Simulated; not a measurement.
**N on the 1x1 (111) surface of fcc Au (the real clean face reconstructs), one in a 1x1 cell, started at the site 'hollow Au-Au-Au over Au at depth 4.8 Å'**

These are PBE (plane waves to 420 eV, PAW) values and carry that method's errors.

Model: 5-atom slab, 7.2 Å thick at the start under the adsorbate (thin: gaps and levels are the slab's own), 12x12x1 mesh, Fermi-Dirac 0.1 eV, dipole correction, 2 atoms held, the rest relaxed; start symmetry kept, larger cells not searched; spin-polarised, no spin-orbit, no U, no dispersion correction. The starting moment vanished. At the end it is bonded to 3 Au. In PBE it is, or lies within 0.03 eV of, the lowest of the starts that converged.

The adsorption energy against ½ N2(g) is 3.69 eV. The work function of the top face is 6.41 eV. The change of the work function is 1.28 eV and the change of the step from the bottom to the top vacuum level, against the clean slab is 1.20 eV. The energy released by relaxation comes out as 0.057 eV and the height of the binding atom over the mean of the host atoms within 0.3 Å of the top one comes out as 1.173 Å. The magnetic moment of the cell is 0.00 μB and the nearest host atoms of the binding atom comes out as Au at 2.06 Å, Au at 3.93 Å, Au at 5.93 Å. The largest move of a host atom is 0.03 Å and the cost is about 2.6 core-minutes (a rough figure).

A negative adsorption energy means that the adsorbate is more stable on the surface than in its reference.
